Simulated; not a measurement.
The reference is GeS (space group Pnma, No. 62; a = 10.0966 Å, b = 3.6442 Å, c = 4.0194 Å; layered, stacked along the Cartesian x axis).

Level of theory: PBEsol-D3(BJ) (PAW; 420 eV plane waves; no spin-orbit coupling).

Carriers are added at fixed cell with a uniform background; the Fermi–Dirac width is that of 300 K.

One change was made to it. Results:

The gap character goes from indirect, Γ–Z (67 % along) → Γ to indirect, Γ–Z (67 % along) → Γ–Z (17 % along); the gap between the host's bands increases by 0.03 eV (0.56 eV → 0.59 eV); the Fermi level relative to the doped band's edge (positive inside the band; to 0.05 eV) comes out as +0.45 eV; the largest internal atomic displacement comes out as 0.022 Å.

### Question
Which change produced these results?
A. holes 2.0×10^21 cm⁻³
B. holes 5.0×10^21 cm⁻³
C. electrons 2.0×10^21 cm⁻³

### Answer
A, holes 2.0×10^21 cm⁻³. For comparison, the gap between the host's bands in the other runs: holes 5.0×10^21 cm⁻³ gives 0.66 eV; electrons 2.0×10^21 cm⁻³ gives 0.51 eV.

Carriers are added with a uniform compensating background; total energy and stress of such cells depend on the potential's zero and are not compared; many-body gap narrowing is missing at this level. Whether these cells are dynamically stable was not tested. The D3 term's C6 switches between coordination references near this geometry, which can add small steps to energies.
